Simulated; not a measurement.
# Si on the 1x1 (111) surface of fcc Ag, one in a 1x1 cell, started at the site 'hollow Ag-Ag-Ag over Ag at depth 2.4 Å'

Calculation: PBE (plane waves to 420 eV, PAW).

Slab: 5 atoms, 7.1 Å thick at the start under the adsorbate (thin: gaps and levels are the slab's own); k 12x12x1, smearing 0.1 eV, dipole-corrected; 2 atoms held, the rest relaxed; symmetry of the start imposed; spin-polarised, no spin-orbit, no U, no dispersion correction. The starting moment vanished. At the end it is bonded to 3 Ag. In PBE it is, or lies within 0.03 eV of, the lowest of the starts that converged.

```yaml
adsorption_energy_against_bulk_silicon_per_atom: 0.65 eV
work_function_of_the_top_face: 4.76 eV
change_of_the_work_function: 0.32 eV
change_of_the_step_from_the_bottom_to_the_top_vacuum_level_against_the_clean_slab: 0.36 eV
energy_released_by_relaxation: 0.064 eV
height of the binding atom over the mean of the host atoms within 0.3 Å of the top one: 2.204 Å
magnetic_moment_of_the_cell: 0.00 μB
shortest_distance_from_the_binding_atom_to_each_of_the_top_three_host_layers: Ag at 2.78 Å, Ag at 4.60 Å, Ag at 7.19 Å
largest_move_of_a_host_atom: 0.04 Å
cost: very roughly 3 core-minutes
```

A negative adsorption energy means that the adsorbate is more stable on the surface than in its reference, here bulk silicon and not a free atom.
